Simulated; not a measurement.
A junction of GaN and ZnO (wurtzite type) with the (10-10) plane, the lattice of ZnO, an extra in-plane strain of +1 %, plain interfaces has a valence offset of -0.91 eV and a conduction offset of -1.07 eV (ZnO less GaN; cell of 4/4 layers).

Plane-wave PAW runs of the program at 420 eV without spin–orbit coupling: superlattices relaxed at PBE give the line-up of the potential, and HSE06 the edges of the strained bulks, on coarser meshes and at the points of PBE's edges. Conduction edges are the lowest valleys, and lattices are PBE's, which mostly lie over measured ones. Materials are held in the type named, stable or not, and perovskites are cubic and untilted by symmetry.

The pair is picked from cases where an offset moves by 0.05 eV or more; larger jumps than 0.2 eV per 1 % of strain, or 0.6 eV, are left out as doubtful line-ups.

Task: How do they change on going to an extra in-plane strain of +2 %, all else kept?

Result: The valence offset stays within 0.05 eV, at -0.94 eV, and the conduction offset moves by +0.09 eV to -0.98 eV.
